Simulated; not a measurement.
Take HfSi (space group Pnma, No. 62; a = 6.825 Å, b = 3.757 Å, c = 5.203 Å) as the base. Axes: x, y, z lie along a, b, c of the conventional cell.

Calculations: unnamed code, PBEsol, PAW, cutoff 420 eV, no spin-orbit coupling, earlier PAW set.

Strains are applied to the cell and any free atomic positions relax; under biaxial strain the out-of-plane vector relaxes too.

One change was made to it. Results:

| quantity | base | after |
|---|---|---|
| pressure (mean of the normal stresses, compression positive) | 0.0 GPa | -4.6 GPa |
| band gap | zero | zero |

Q: Name the change that was made.
(A) isotropic strain +0.20 %
(B) isotropic strain −2.70 %
(C) biaxial strain +2.27 %, plane normal [001], relaxed out of plane
(D) isotropic strain −0.83 %

A: C, biaxial strain +2.27 %, plane normal [001], relaxed out of plane. The volume per atom goes from 16.68 to 17.24 Å³. For comparison, the pressure in the other runs: isotropic strain −2.70 % gives 15.5 GPa; isotropic strain +0.20 % gives -0.9 GPa; isotropic strain −0.83 % gives 4.2 GPa.

Without a gap, meshes like the base's 7×12×9 leave anisotropic stresses uncertain by several tenths of a GPa, and small strain energies with them. Whether these cells are dynamically stable was not tested. The final runs are not spin-polarised.
